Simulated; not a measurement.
## Band gap of MgS (model structure, started from the GeS type, Fm-3m, No. 225, 8 atoms in the cell) at several levels of theory

No measured value is used here. "Direct" holds only for the 8-atom cell, which folds the X point onto Γ: in the primitive cell of this rocksalt structure the gap is indirect, from Γ to X.

| level (code) | value (eV) | cell (Å³/atom) |
|---|---|---|
| LDA | ? | 16.87 |
| PBE | 2.76 (direct) | 17.88 |
| PBE-D3(BJ) | 2.85 (direct) | 17.12 |
| r²SCAN | 3.46 (direct) | 17.61 |
| r²SCAN+rVV10 | 3.45 (direct) | 17.47 |

Some entries are withheld; supply them.


- LDA, value (eV): 2.65 (direct)

Computed values are for a static lattice.  Each level is taken at its own relaxed cell. Cutoffs differ between the levels. The program's density-functional and Hartree–Fock values are scalar-relativistic unless marked +SOC, with PAW data made under PBE.

A model structure was made by putting elements into a prototype or built by hand; here it ended with the formula and space group of a phase in our tables.
